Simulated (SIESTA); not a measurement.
SIESTA 5.4.2, DFT, PBE, numerical atomic orbitals DZP, PseudoDojo PBE standard norm-conserving (rewritten from UPF to PSML): Sn, atoms displaced (from the phase in space group 227, mp-117), 2 atoms. Basis and mesh were picked for this test and aren't claimed converged.

```json
{
 "cell": "4.65, 4.65, 4.65 Å; 60, 60, 60°",
 "distance_to_the_nearest_atom": "2.82 to 2.82 Å",
 "task": "scf",
 "k mesh": "6×6×6",
 "PAO.BasisSize": "DZP",
 "PAO.EnergyShift": "0.01 Ry",
 "MeshCutoff": "300 Ry",
 "ElectronicTemperature": "1000 K",
 "MaxSCFIterations": "200",
 "SCF.DM.Tolerance": "0.0001",
 "Diag.ParallelOverK": "true",
 "SolutionMethod": "diagon (default)",
 "Diag.Algorithm": "Divide-and-Conquer (default)",
 "SCF.H.Tolerance": "0.001 eV (default)",
 "SCF.Mixer.Variant": "stable (default)",
 "k-points": "132",
 "basis_orbitals": "36",
 "electrons": "28",
 "real_space_mesh": "40×40×40"
}
```

Settings of this run: SCF.Mixer.Method = Pulay, SCF.Mixer.Weight = 0.1, SCF.Mixer.History = 2, SCF.Mix = Hamiltonian, SCF.Mixer.Restart = 0, SCF.Mix.First = true; 2 ranks.

```tsv
iteration	FreeEng (eV)	dDmax	dHmax (eV)
1	-4288.332148	0.965029	2.596159
2	-4288.379288	0.015863	2.229665
3	-4288.509910	0.089308	0.071269
4	-4288.510134	0.001589	0.047476
5	-4288.510263	0.001380	0.045646
6	-4288.510336	0.001378	0.039120
7	-4288.510356	0.001015	0.035703
8	-4288.510354	0.000783	0.040857
9	-4288.510350	0.000794	0.038486
10	-4288.510353	0.000794	0.031787
11	-4288.510361	0.000576	0.023720
12	-4288.510370	0.000449	0.015078
13	-4288.510377	0.000256	0.008360
14	-4288.510383	0.000281	0.008463
15	-4288.510386	0.000235	0.007628
16	-4288.510387	0.000222	0.006057
17	-4288.510387	0.000148	0.007240
18	-4288.510387	0.000149	0.007252
19	-4288.510387	0.000141	0.006297
20	-4288.510387	0.000131	0.004801
21	-4288.510387	0.000091	0.003327
22	-4288.510388	0.000069	0.001863
23	-4288.510388	0.000047	0.001531
24	-4288.510388	0.000049	0.001436
25	-4288.510388	0.000039	0.001213
26	-4288.510388	0.000034	0.001266
27	-4288.510388	0.000020	0.001338
28	-4288.510388	0.000026	0.001209
29	-4288.510388	0.000023	0.000977
```

It converged after 29 SCF iterations.

Q: Which change of one setting makes this cycle converge in far fewer steps?

A: This is not unique; one that fits is SCF.Mixer.History = 3 (8 SCF iterations) or SCF.Mixer.History = 6 (9 SCF iterations), all else kept. The first change moves the result by: energy equal as printed, forces (largest component) 0.022 meV/Å, pressure 0.0019 GPa. Counts are of single runs.
